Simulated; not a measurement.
## Cubic perovskite KMgF₃

The numbers are results of PBE (plane waves, PAW), not measurements.

Settings: plane-wave cutoff 520 eV, 8×8×8 k mesh, perturbation theory, force constants from a 4×4×4 q mesh, scalar-relativistic PAW data made under PBE.

Cell: relaxed at this level.

For cubic perovskite KMgF₃, the high-frequency dielectric constant is 2.07. The static dielectric constant is 7.25 and the zero-point energy is 0.045 eV/atom.

Measured, for comparison: static dielectric constant 5.39 (room temperature, not corrected to a static lattice, our sources range from 5.39 to 6.97; as tabulated in Dubrovin et al. (2021), arXiv:2110.13026). Computed (rounded) less measured: static dielectric constant not scored (sources differ).

The result took around 50 core-minutes (rough).
